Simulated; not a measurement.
Adsorption energy and surface dipole of CH3 on monolayer 1H MoS2, one in a 3x3 cell, started at the site 'bridge S-S (span 3.2 Å)', worked from the runs' numbers; total energies count from the potentials' own zero.

Level of theory: RPBE, at the PBE geometry (plane waves to 420 eV, PAW).

Model: 31-atom slab, 2x2x1 mesh, Fermi-Dirac 0.01 eV, dipole correction, single point; on the structure that PBE left under its start's symmetry; spin-polarised, no spin-orbit, no U, no dispersion correction. The starting moment vanished. The program's check for a lower electronic state was not made. At the end it is bonded to S. In PBE it is, or lies within 0.03 eV of, the lowest of the starts that converged; the order may differ at this level.

```
quantity                                                            value
----------------------------------------------------------  -------------
slab with the adsorbate                                     -61289.579 eV
clean slab, same cell and mesh                              -60990.444 eV
reference, CH4(g) − ½ H2(g)                                   -301.608 eV
area of the cell                                                 79.05 Å²
change of the step from the bottom to the top vacuum level      -0.886 eV
```

**Question.** What is the adsorption energy against this reference?

**Answer.** E(slab + adsorbate) − E(slab) − E(reference) = 2.47 eV, so in this state the adsorbate is less stable than in the reference, at a coverage of 1.27 a nm².

**Question.** What dipole does adsorption add to the slab along the outward normal (Helmholtz relation, ε₀ = 0.005526 e/(V·Å))?

**Answer.** p = −ε₀·A·ΔV = 0.387 e·Å = 1.86 D; its positive end points to the vacuum, which lowers the vacuum level.
